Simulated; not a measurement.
Cells marked so need not be the phases stable at ambient conditions, and some may be hypothetical.

By PBEsol, each system below comes out a metal.

Ballistic conductance counts the channels of both spins, as a mean over 0.1 eV about the Fermi level; spin-orbit coupling is left out.

A. Cu₃Sn (Fm-3m, not sure to be the ambient phase, 4 atoms a cell, 14.7 Å³ an atom, -6 GPa at this level), current normal to (111)
B. BW2 (I4/mcm, not sure to be the ambient phase, 6 atoms a cell, 12.3 Å³ an atom, -5 GPa at this level), current normal to (100)
C. InCo3N (Pm-3m, anti-perovskite, not sure to be the ambient phase, 5 atoms a cell, 11.2 Å³ an atom, -6 GPa at this level), current normal to (111), imposed ferromagnetic order
D. HfRu (Pm-3m, CsCl type, not sure to be the ambient phase, 2 atoms a cell, 16.8 Å³ an atom, -3 GPa at this level), current normal to (110)
E. Re (P6_3/mmc, double hcp, a hypothetical stacking and not the ambient hcp phase, 4 atoms a cell, 14.8 Å³ an atom, -7 GPa at this level), current normal to (110)

Q: Order them by ballistic conductance per area (lowest first) at the level PBEsol run with an electronic-structure code.

A: D (0.36 × 10¹⁵ S/m²), C (0.56 × 10¹⁵ S/m²), A (0.72 × 10¹⁵ S/m²), B (0.87 × 10¹⁵ S/m²), E (1.1 × 10¹⁵ S/m²)
